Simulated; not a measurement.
Fermi-surface figures of metals: Ag (Fm-3m) under several functionals (unnamed code without spin-orbit coupling). The PBE cell:

```
CELL_PARAMETERS angstrom
      0.00000     2.07532     2.07532
      2.07532     0.00000     2.07532
      2.07532     2.07532     0.00000
ATOMIC_POSITIONS crystal
  Ag 0.00000 0.00000 0.00000
```

```json
[
 {"Functional": "PBE", "cell relaxed with": "PBE", "volume (Å³/atom)": "17.88", "density of states at the Fermi level per atom": "0.28 states/eV", "Drude plasma energy": "9.0 eV", "root-mean-square Fermi velocity": "14.1 ×10⁵ m/s", "resistivity times mean free path": "8.7 ×10⁻¹⁶ Ω·m²"},
 {"Functional": "PBEsol", "cell relaxed with": "PBEsol", "volume (Å³/atom)": "16.67", "density of states at the Fermi level per atom": "0.26 states/eV", "Drude plasma energy": "9.2 eV", "root-mean-square Fermi velocity": "14.3 ×10⁵ m/s", "resistivity times mean free path": "8.4 ×10⁻¹⁶ Ω·m²"}
]
```

For the density of states at the Fermi level per atom, PBE gives 0.28 states/eV and PBEsol 0.26 states/eV: PBE lies 5 % above, each on its own relaxed cell.

Metals at this level; values at 300 K, both spins, means over directions. As a rough test of the mesh, the Fermi surface's area from every second k point differs by less than 1 %. The product of resistivity and mean free path takes one path for all states. Spin-orbit coupling is left out.
